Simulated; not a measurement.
A structure of wurtzite SiC, (10-10) cell, strained to SiC +1.0% (SiC held in this type, which need not be the stable form; held in plane at the lattice of SiC strained by +1 %) off equilibrium:

```
CELL_PARAMETERS angstrom
      3.12285     0.00000     0.00000
      0.00000     5.12497     0.00000
      0.00000     0.00000     5.31786
ATOMIC_POSITIONS crystal
  Si 0.00000 0.00000 0.00000
  C  0.00000 0.37600 0.00000
  Si 0.50000 0.50000 0.16667
  C  0.50000 0.87600 0.16667
  Si 0.50000 0.00000 0.50000
  C  0.50000 0.37600 0.50000
  Si 0.00000 0.50000 0.66667
  C  0.00000 0.87600 0.66667
```

These are PBE (plane waves to 420 eV, PAW) values and carry that method's errors. No spin–orbit coupling. Its k-point mesh 10×6×6, Fermi–Dirac width 0.01 eV.

Q: What forces act on the atoms (eV/Å, in the order given), and what is the pressure?

A: 
```json
[
 {"atom": "Si1", "Fx": "0.000", "Fy": "0.081", "Fz": "0.122"},
 {"atom": "C2", "Fx": "0.000", "Fy": "-0.081", "Fz": "0.150"},
 {"atom": "Si3", "Fx": "0.000", "Fy": "0.081", "Fz": "-0.122"},
 {"atom": "C4", "Fx": "0.000", "Fy": "-0.081", "Fz": "-0.150"},
 {"atom": "Si5", "Fx": "0.000", "Fy": "0.081", "Fz": "0.122"},
 {"atom": "C6", "Fx": "0.000", "Fy": "-0.081", "Fz": "0.150"},
 {"atom": "Si7", "Fx": "0.000", "Fy": "0.081", "Fz": "-0.122"},
 {"atom": "C8", "Fx": "0.000", "Fy": "-0.081", "Fz": "-0.150"}
]
```

Pressure: -2.58 GPa.
